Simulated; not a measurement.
A structure of (BaO)1/(YAs)11 rock salt (001) superlattice on BaO (YAs strained in the plane to match BaO) off equilibrium:

```yaml
crystal:
  lattice:
    - [3.94120, 0.00000, 0.00000]
    - [0.00000, 3.94120, 0.00000]
    - [0.00000, 0.00000, 35.48600]
  atoms:
    - { symbol: Ba, position: [0.00000, 0.00000, 0.00000] }
    - { symbol: O, position: [0.50000, 0.50000, 0.00000] }
    - { symbol: Y, position: [0.50000, 0.50000, 0.08115] }
    - { symbol: As, position: [0.00000, 0.00000, 0.08115] }
    - { symbol: Y, position: [0.00000, 0.00000, 0.16492] }
    - { symbol: As, position: [0.50000, 0.50000, 0.16492] }
    - { symbol: Y, position: [0.50000, 0.50000, 0.24869] }
    - { symbol: As, position: [0.00000, 0.00000, 0.24869] }
    - { symbol: Y, position: [0.00000, 0.00000, 0.33246] }
    - { symbol: As, position: [0.50000, 0.50000, 0.33246] }
    - { symbol: Y, position: [0.50000, 0.50000, 0.41623] }
    - { symbol: As, position: [0.00000, 0.00000, 0.41623] }
    - { symbol: Y, position: [0.00000, 0.00000, 0.50000] }
    - { symbol: As, position: [0.50000, 0.50000, 0.50000] }
    - { symbol: Y, position: [0.50000, 0.50000, 0.58377] }
    - { symbol: As, position: [0.00000, 0.00000, 0.58377] }
    - { symbol: Y, position: [0.00000, 0.00000, 0.66754] }
    - { symbol: As, position: [0.50000, 0.50000, 0.66754] }
    - { symbol: Y, position: [0.50000, 0.50000, 0.75131] }
    - { symbol: As, position: [0.00000, 0.00000, 0.75131] }
    - { symbol: Y, position: [0.00000, 0.00000, 0.83508] }
    - { symbol: As, position: [0.50000, 0.50000, 0.83508] }
    - { symbol: Y, position: [0.50000, 0.50000, 0.91885] }
    - { symbol: As, position: [0.00000, 0.00000, 0.91885] }
```

These are PBE (plane waves to 420 eV, PAW) values and carry that method's errors. Scalar-relativistic, without spin–orbit coupling. Its k-point mesh 9×9×1, Fermi–Dirac width 0.05 eV.

**Question.** What forces act on the atoms (eV/Å, in the order given), and what is the pressure?

**Answer.** 
```csv
atom,Fx,Fy,Fz
Ba1,0.000,0.000,0.000
O2,0.000,0.000,0.000
Y3,0.000,0.000,-0.294
As4,0.000,0.000,1.508
Y5,0.000,0.000,0.105
As6,0.000,0.000,-0.070
Y7,0.000,0.000,0.019
As8,0.000,0.000,-0.013
Y9,0.000,0.000,0.005
As10,0.000,0.000,-0.001
Y11,0.000,0.000,0.002
As12,0.000,0.000,-0.001
Y13,0.000,0.000,0.000
As14,0.000,0.000,0.000
Y15,0.000,0.000,-0.002
As16,0.000,0.000,0.001
Y17,0.000,0.000,-0.005
As18,0.000,0.000,0.001
Y19,0.000,0.000,-0.019
As20,0.000,0.000,0.013
Y21,0.000,0.000,-0.105
As22,0.000,0.000,0.070
Y23,0.000,0.000,0.294
As24,0.000,0.000,-1.508
```

Pressure: 6.84 GPa.
